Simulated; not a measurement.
NiAs-type CoSb, treated with LDA (PAW).

Settings: plane-wave cutoff 520 eV, 18×18×12 k mesh (along the axes of the cell as run), Fermi–Dirac smearing 0.05 eV, no spin polarisation, scalar-relativistic PAW data made under PBE.

The cell is scaled about its equilibrium volume:

Shape and atoms are relaxed at each volume.

| V (Å³/atom) | P (GPa) | c (Å) | a (Å) |
|---|---|---|---|
| 15.161 | 7.36 | 5.017 | 3.736 |
| 15.477 | 3.47 | 5.049 | 3.763 |
| 15.792 | 0.00 | 5.081 | 3.789 |
| 16.108 | -3.08 | 5.113 | 3.815 |
| 16.424 | -5.83 | 5.145 | 3.840 |
